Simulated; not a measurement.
```
CELL_PARAMETERS angstrom
      3.94120     0.00000     0.00000
      0.00000     3.94120     0.00000
      0.00000     0.00000    32.84354
ATOMIC_POSITIONS crystal
  Cd 0.00000 0.00000 0.00522
  S  0.50000 0.50000 0.00564
  Cd 0.50000 0.50000 0.08694
  S  0.00000 0.00000 0.08731
  Cd 0.00000 0.00000 0.17013
  S  0.50000 0.50000 0.16989
  Cd 0.50000 0.50000 0.25248
  S  0.00000 0.00000 0.25272
  Cd 0.00000 0.00000 0.33567
  S  0.50000 0.50000 0.33530
  Cd 0.50000 0.50000 0.41739
  S  0.00000 0.00000 0.41697
  K  0.00000 0.00000 0.50909
  F  0.50000 0.50000 0.50531
  K  0.50000 0.50000 0.58871
  F  0.00000 0.00000 0.58977
  K  0.00000 0.00000 0.67073
  F  0.50000 0.50000 0.67033
  K  0.50000 0.50000 0.75188
  F  0.00000 0.00000 0.75228
  K  0.00000 0.00000 0.83390
  F  0.50000 0.50000 0.83284
  K  0.50000 0.50000 0.91352
  F  0.00000 0.00000 0.91729
```

Methods: PBE (plane waves to 420 eV, PAW); r2SCAN (plane waves to 500 eV, PAW); HSE06 (plane waves to 420 eV, PAW). Geometries and values that name no level are of the first. No spin–orbit coupling; PBE gaps are too small against experiment. Its k-point mesh 8×8×1, Fermi–Dirac width 0.01 eV. HSE06 ran on meshes of its own (5×5×4); its edges and gaps are taken over the mesh and over extra points off it, mostly where PBE has its edges.

### Question
This cell holds two materials in layers. Name them, and give its gap and band alignment.

### Answer
A (001) superlattice of 6 layers of CdS and 6 of KF (both in the rock salt type), in-plane lattice that of BaO; the cell holds Cd6S6K6F6 (CdS held in this type, which need not be the stable form). Offsets are the edge of KF less that of CdS.
strain of bulk CdS held on this lattice, in plane and along the normal: +1.43 %, then -1.15 %
strain of bulk KF held on this lattice, in plane and along the normal: +2.84 %, then -1.29 %
PBE gap of the superlattice over the mesh and listed points off it: 0.44 eV
r2SCAN gap of the superlattice over the mesh and listed points off it: 0.88 eV
valence offset, KF less CdS (PBE): -2.86 eV
valence offset, KF less CdS (HSE06 edges on the PBE line-up): -3.82 eV
